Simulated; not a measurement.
# LiNbO3 under a change: H interstitial (started 1.74 Å from the nearest host atom)

Base system: a 10-atom supercell of LiNbO$_{3}$ (space group R3c, No. 161; a = 5.137 Å, c = 13.887 Å (hexagonal axes)) at its relaxed geometry.

It is then changed as follows: a neutral H interstitial (started 1.74 Å from the nearest host atom), atoms relaxed at fixed cell, starting from a slightly rattled geometry.

Calculations: r2SCAN, without spin-orbit coupling, earlier PAW set. Γ-centred 6×6×6 mesh, Fermi–Dirac width 0.01 eV.

```csv
quantity,base,changed,shift
pressure,0.0 GPa,1.7 GPa,+1.7 GPa
largest displacement of a host atom from its site in the perfect cell,–,0.10 Å,–
nearest metal atoms to the added atom,–,1 Nb at 1.94 Å and 1 Li at 2.03 Å (on opposite sides),–
```

Cost of the whole job for the changed cell (relaxation, final SCF and bands): around 29 core-minutes (rough).

The H stays in the empty oxygen octahedron between Nb and Li and forms no O–H bond. This is a local minimum reached from one starting site, not the stable site: hydrogen in real LiNbO3 binds to an oxygen as hydroxyl. Antiparallel spins in neighbouring cells were not tried. In so small a cell the defect repeats every few ångströms: this is an ordered compound, not a dilute defect. The defect cell is spin-polarised and ends with 1.0 μB.
